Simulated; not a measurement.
Consider a 16-atom cell of (Pb,Sn)Se started in the rock salt structure, site fractions Pb 0.250, Sn 0.750, short-range order -0.11 among the nearest mixed sites of the first mixed sublattice (0 is random, a negative value favours unlike neighbours), space group P1 at the end. Its start:

```xyz
16
Lattice="0.0002 6.0986 6.0988 6.0994 -0.0002 6.0993 6.0989 6.0986 0.0002" Properties=species:S:1:pos:R:3 pbc="T T T"
Sn     0.0207     0.0336     0.0261
Sn     3.0722     3.0669    -0.0003
Sn     3.0375    -0.0242     3.0229
Sn     6.0615     3.0165     3.0335
Pb     0.0064     3.0769     3.0768
Sn     3.0749     6.1308     3.0637
Pb     3.0640     3.0377     6.0892
Sn     6.0874     6.0731     6.0778
Se     3.0457     3.0288     3.0278
Se     6.0995     6.0884     3.0723
Se     6.1430     3.0789     6.1026
Se     9.1685     6.0925     6.0926
Se     3.0253     6.0784     6.0635
Se     6.0655     9.1269     6.1220
Se     6.1091     6.1450     9.1781
Se     9.1538     9.1755     9.1782
```

The mixing enthalpy is taken against the end members in the rock salt type (which need not be the stable form of SnSe), relaxed in the same cell and mesh, with SnSe held in the symmetric form, which may not be a minimum.

Levels used, each named beside its values: PBE (plane waves to 420 eV, PAW); PBE with spin-orbit coupling (plane waves to 420 eV, PAW). Geometries and values that name no level are of the first. Values not marked SOC have no spin–orbit coupling. Its k-point mesh 4×4×4, Fermi–Dirac width 0.01 eV.

```
end member  weight  volume per atom (Å³)
----------  ------  --------------------
PbSe         0.250                 30.12
SnSe         0.750                 27.82
```

Q: Predict the alloy's volume, bond lengths, mixing enthalpy and gap.

A: 
- volume per atom: 28.35 Å³
- Se–Sn bonds (within 1.22 times the sum of covalent radii): 3.038 Å on average, from 2.989 to 3.084 (36)
- Pb–Se bonds (within 1.22 times the sum of covalent radii): 3.083 Å on average, from 3.074 to 3.092 (12)
- mixing enthalpy per site of the mixed sublattice: 8 meV
- departure of the mean lattice parameter from Vegard's line: under 0.15 %, inside the noise of the relaxations
- PBE gap over the mesh and listed points off it: 0.10 eV
- PBE+SOC gap over the mesh and listed points off it: 0.17 eV
